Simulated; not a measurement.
Band offset of BaTiO3/SrHfO3 (001) on BaTiO3 by the potential line-up, from a (001) superlattice of 4 unit cells of BaTiO3 and 4 of SrHfO3 (both in the cubic perovskite type), in-plane lattice that of BaTiO3; the first cation plane of SrHfO3 is replaced by that of BaTiO3, so both interfaces are alike; the cell holds Ba5O24Ti4Hf4Sr3 (BaTiO3 and SrHfO3 held in this type, which need not be the stable form; untilted and non-polar, as the cell's symmetry holds it, where a distortion can lie lower). Offsets are the edge of SrHfO3 less that of BaTiO3.

Methods: PBE (plane waves to 420 eV, PAW); HSE06 (plane waves to 420 eV, PAW); HSE06 with spin-orbit coupling (plane waves to 420 eV, PAW). Geometries and values that name no level are of the first. Values not marked SOC have no spin–orbit coupling; the runs are not spin-polarised; PBE gaps are too small against experiment. Its k-point mesh 6×6×1, Fermi–Dirac width 0.01 eV. HSE06 ran on meshes of its own (4×4×1, 5×5×5); its edges and gaps are taken over the mesh and over extra points off it, mostly where PBE has its edges.

```tsv
quantity (eV)	BaTiO3	SrHfO3
valence edge over the bulk's mean potential (HSE06)	3.544	4.483
conduction edge over the same (HSE06)	6.709	9.763
```

In the superlattice the mean electrostatic potential energy in SrHfO3 lies -1.046 eV against that in BaTiO3 (PBE).

Task: Work out the offsets and the type of alignment.

Result: Valence: 4.483 − (3.544) + (-1.046) = -0.107 eV. Conduction: 9.763 − (6.709) + (-1.046) = +2.008 eV. The junction is type I (straddling).
